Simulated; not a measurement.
Al (fcc), Σ27 (115) [1-10] symmetric tilt. One Li atom replaces one Al atom in a bicrystal of 44 atoms (one solute to 42 Å² of one boundary, a high coverage); atoms relaxed, cell held. Energies count from the site farthest from both boundaries, which lies only 4.1 Å away; negative means that the solute is drawn to the site. The cell is neutral. k-points: Γ-centred 2×11×2 mesh; occupations: Fermi-Dirac, 0.10 eV; spin polarisation not allowed. Spin-orbit coupling is left out.

Sites tried, by distance from the nearest boundary plane (Å): 0.14, 0.14, 1.22, 1.22.

Does Li segregate by PBE run with an electronic-structure code, and with what energy at each site?

0.14 Å: -0.05 eV; 0.14 Å: -0.05 eV; 1.22 Å: -0.17 eV; 1.22 Å: -0.17 eV. The most favoured site tried binds it by 0.17 eV.
